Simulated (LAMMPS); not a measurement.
Film growth with the substrate temperature varied; first case: 160 Cd and 160 Se atoms arriving one at a time, 3 ps apart with 0.2 eV each, on 1053 Å² of the (001) face of CdTe (zinc blende) held at 270 K.

Level of theory: classical MD, pair style sw, file CdTeZnSeHgS0.sw; code LAMMPS.

| T (K) | crystalline share | film | roughness | height | below the old surface |
|---|---|---|---|---|---|
| 270 | 0.57 | partly crystalline | 1.5 Å | 9.4 Å | 0 of 320 |
| 540 | 0.86 | crystalline | 1.6 Å | 9.2 Å | 3 of 320 |
| 810 | 0.97 | crystalline | 2.0 Å | 9.0 Å | 11 of 314 |

Caution: growth rates of MD are many orders above those of real deposition.

Caution: the face is polar, and the substrates differ. The one at 270 K has one Te layer fewer (200 Te atoms against 250), so it ends in Cd on both sides. The other two end in Cd on one side and Te on the other, and which of these is on top isn't recorded. The step from 270 to 540 K may therefore not be due to temperature alone.
